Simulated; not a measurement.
Take MoS₂ in the 3R-MoS2 type structure (space group R3m, No. 160; layered, stacked along the Cartesian z axis) as the base.

```
CELL_PARAMETERS angstrom
      1.57661     0.91026     5.99789
     -1.57661     0.91026     5.99789
      0.00000    -1.82051     5.99789
ATOMIC_POSITIONS crystal
  Mo 0.00002 0.00002 0.00002
  S  0.75353 0.75353 0.75353
  S  0.57975 0.57975 0.57975
```

Cartesian axes are those of the cell as printed.

(Cell as relaxed with PBE-D3(BJ).)

Levels (PAW, earlier PAW set): PBE-D3(BJ) (420 eV, no spin-orbit coupling); r2SCAN+rVV10 (500 eV, without spin-orbit coupling).

Each level relaxes its own structure.

```tsv
base	PBE-D3(BJ)	r2SCAN+rVV10
volume per atom	17.22 Å³	18.03 Å³
lattice parameter a	3.153 Å	3.175 Å
band gap	0.77 eV	1.02 eV
```

The change: uniaxial strain ε_xx = −5.94 %, all other strain components held at zero; the atoms relax in the strained cell.

```json
[
 {"quantity": "shift of the gap caused by the change", "PBE-D3(BJ)": "+0.01 eV", "r2SCAN+rVV10": "?"},
 {"quantity": "band gap", "PBE-D3(BJ)": "0.78 eV", "r2SCAN+rVV10": "?"},
 {"quantity": "pressure (mean of the normal stresses, compression positive)", "PBE-D3(BJ)": "73.4 kbar", "r2SCAN+rVV10": "?"},
 {"quantity": "energy relative to the base (free energy F)", "PBE-D3(BJ)": "+52 meV/atom", "r2SCAN+rVV10": "?"}
]
```

### Question
Given the PBE-D3(BJ) results, estimate those of r2SCAN+rVV10.

### Answer

- shift of the gap caused by the change, r2SCAN+rVV10: +0.06 eV
- band gap, r2SCAN+rVV10: 1.08 eV
- pressure (mean of the normal stresses, compression positive), r2SCAN+rVV10: 73.8 kbar
- energy relative to the base (free energy F), r2SCAN+rVV10: +54 meV/atom

PBE-D3(BJ)'s shift of the gap caused by the change lies 0.044 eV below r2SCAN+rVV10's; PBE-D3(BJ)'s band gap lies 0.30 eV below r2SCAN+rVV10's; PBE-D3(BJ)'s energy relative to the base lies 2.2 meV/atom below r2SCAN+rVV10's. Neither level is exact; r2SCAN+rVV10 is the comparison here, not a measurement.

Stability against distortions was not tested.
